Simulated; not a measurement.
**NaF, response to strain**

The parent structure is NaF in the rock salt structure (space group Fm-3m, No. 225; a = 4.701 Å). Axes: x, y, z lie along the cube axes.

Strains are applied to the cell and any free atomic positions relax; under biaxial strain the out-of-plane vector relaxes too.

All numbers come from plane-wave PAW DFT at the PBE level (unnamed code 420 eV), no spin-orbit coupling.

```csv
"biaxial strain, plane normal [001], relaxed out of plane (%)",out-of-plane strain (%)
-3,1.58
-2.5,1.30
-2,1.03
-1.5,0.77
-1,?
-0.5,0.25
0,0.00
```

Fit ε⊥ = −νε + γε² (strains in %) to the rows shown and predict the withheld row.

Least squares on the printed values gives ν = 0.50 (the biaxial Poisson response) and γ = 0.010 (largest residual 0.00 %); this predicts 0.51 %, and the run gives 0.50 %, in agreement.

Stability against distortions was not tested.
